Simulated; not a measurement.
H on the 1x1 (110) surface of RhAl (cut with top plane Al + Rh), one in a 1x1 cell, energies for each (12.7 Å²). Energies are against ½ H2(g), without zero-point or thermal terms; each row is named by its start.

These are PBE (plane waves to 420 eV, PAW) values and carry that method's errors.

Slab: 8 atoms (9 with the H), 6.5 Å thick at the start under the adsorbate (thin: gaps and levels are the slab's own); k 10x8x1, smearing 0.1 eV, dipole-corrected; 4 atoms held, the rest relaxed; each run with such symmetry as its start has; no spin, no spin-orbit, no U, no dispersion correction.

A negative adsorption energy means that the adsorbate is more stable on the surface than in its reference. Heights count from the host atoms within 0.3 Å of the top one.

```json
[
 {"starting site": "top Al", "E_ads (eV)": "0.79", "height (Å)": "1.76", "nearest host atom (Å)": "Al 1.64", "bonded to": "Al", "Δ work function (eV)": "1.05", "lateral drift (Å)": "0.0"},
 {"starting site": "top Rh", "E_ads (eV)": "?", "height (Å)": "1.52", "nearest host atom (Å)": "Rh 1.60", "bonded to": "Rh", "Δ work function (eV)": "0.27", "lateral drift (Å)": "0.0"},
 {"starting site": "hollow Al-Rh-Rh", "E_ads (eV)": "?", "height (Å)": "1.02", "nearest host atom (Å)": "Rh 1.86", "bonded to": "Rh", "Δ work function (eV)": "-0.02", "lateral drift (Å)": "0.2"},
 {"starting site": "hollow Al-Al-Rh", "E_ads (eV)": "-0.32", "height (Å)": "?", "nearest host atom (Å)": "Rh 1.64", "bonded to": "Rh", "Δ work function (eV)": "0.22", "lateral drift (Å)": "0.8"}
]
```

**Question.** Complete the blanks.

**Answer.** 
- top Rh, E_ads (eV): -0.28
- hollow Al-Rh-Rh, E_ads (eV): -0.44
- hollow Al-Al-Rh, height (Å): 1.31
